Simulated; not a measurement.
Functionals compared on a constructed model of the (111) surface of fcc Ag, a pseudomorphic layer of Mo in the host's stacking (bottom of the slab: a bare face, its two planes held), in the program (plane waves, PAW). The structure was relaxed with PBE; the other rows are single points on it. Cutoff 420 eV.

Model: 7-atom slab, 14.6 Å thick at the start with caps and adatoms, 15x15x1 mesh, Fermi-Dirac 0.1 eV, dipole correction, 2 atoms held, the rest relaxed; symmetry of the start imposed; no spin, no spin-orbit, no U. In PBE it is, or lies within 0.01 eV a 1x1 cell of, the lowest of the 2 structures of its composition computed so far; subsurface sites and larger cells were not tried. These notes are the PBE run's.

| functional | work function of the top face (eV) | rough cost of the single point |
|---|---|---|
| PBE | 5.22 | – |
| RPBE | 5.08 | very roughly 40 core-seconds |

The program is a quantum-chemistry and plane-wave code.
